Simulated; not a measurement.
TiAl, point defects

Base system: a 16-atom supercell of TiAl (space group P4/mmm, No. 123; a = 2.824 Å, c = 4.071 Å) at its relaxed geometry.

One neutral defect a cell, atoms relaxed at fixed cell.

Level of theory: plane-wave PAW DFT at the PBE level (unnamed code 420 eV), without spin-orbit coupling, earlier PAW set.

```tsv
variant	pressure	largest displacement of a host atom from its site in the perfect cell
perfect supercell	0.0 GPa	–
Tl on a Al site (arrangement A)	3.0 GPa	0.10 Å
Si on a Al site, symmetric start	-1.9 GPa	0.08 Å
Tl on a Al site (arrangement B)	3.0 GPa	0.10 Å
```

In so small a cell the defect repeats every few ångströms: this is an ordered compound, not a dilute defect. Defects with a symmetric start kept the site's symmetry and may sit on a saddle; the others started slightly shaken. All final runs are without spin polarisation.
